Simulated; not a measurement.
Functionals compared on a constructed model of the (100) surface of silicon, top plane replaced by In dimers, 2x1 (bottom of the slab: dihydride, held), in the program (plane waves, PAW). The structure was relaxed with PBE; the other rows are single points on it. Cutoff 420 eV (500 eV for r2SCAN).

Slab: 20 atoms, 11.1 Å thick at the start with caps and adatoms (thin: gaps and levels are the slab's own); k 4x7x1, smearing 0.025 eV, dipole-corrected; 8 atoms held, the rest relaxed; symmetry of the start imposed; no spin (no spin-polarised run to compare, though such a face may carry moments), no spin-orbit, no U. The slab shows no gap on its mesh. It is one candidate, not shown to be the stable structure of the face. These notes are the PBE run's.

```json
[
 {"functional": "PBE", "work function of the top face (eV)": "4.51", "rough cost of the single point": "–"},
 {"functional": "r2SCAN", "work function of the top face (eV)": "(withheld)", "rough cost of the single point": "very roughly 2.1 core-minutes"}
]
```

Problem. What belongs in the gaps?

Solution. 
- r2SCAN, work function of the top face (eV): 4.76

The program is a first-principles code.
